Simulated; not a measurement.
A structure of Al 3C slid on a slip plane off equilibrium:

```xyz
9
Lattice="2.8581 0.0000 0.0000 -1.4290 2.4752 0.0000 0.0000 0.8251 21.0026" Properties=species:S:1:pos:R:3 pbc="T T T"
Al     0.0000     0.0000     0.0000
Al     0.0000     1.6501     2.3336
Al     0.0000     3.3003     4.6673
Al     0.0000     0.0000     7.0009
Al     0.0000     1.6501     9.3345
Al     0.0000     3.3003    11.6681
Al     0.0000     0.0000    14.0018
Al     0.0000     1.6501    16.3354
Al     0.0000     3.3003    18.6690
```

Calculation: PBE (plane waves to 420 eV, PAW). Spin–orbit coupling is left out. Its k-point mesh 21×21×3, Fermi–Dirac width 0.05 eV.

**Question.** What forces act on the atoms (eV/Å, in the order given)?

**Answer.** 
| atom | Fx | Fy | Fz |
|---|---|---|---|
| Al1 | 0.000 | -0.032 | 0.218 |
| Al2 | 0.000 | -0.037 | 0.021 |
| Al3 | 0.000 | 0.008 | -0.008 |
| Al4 | 0.000 | 0.001 | -0.001 |
| Al5 | 0.000 | 0.000 | 0.000 |
| Al6 | 0.000 | -0.001 | 0.001 |
| Al7 | 0.000 | -0.008 | 0.008 |
| Al8 | 0.000 | 0.037 | -0.021 |
| Al9 | 0.000 | 0.032 | -0.218 |
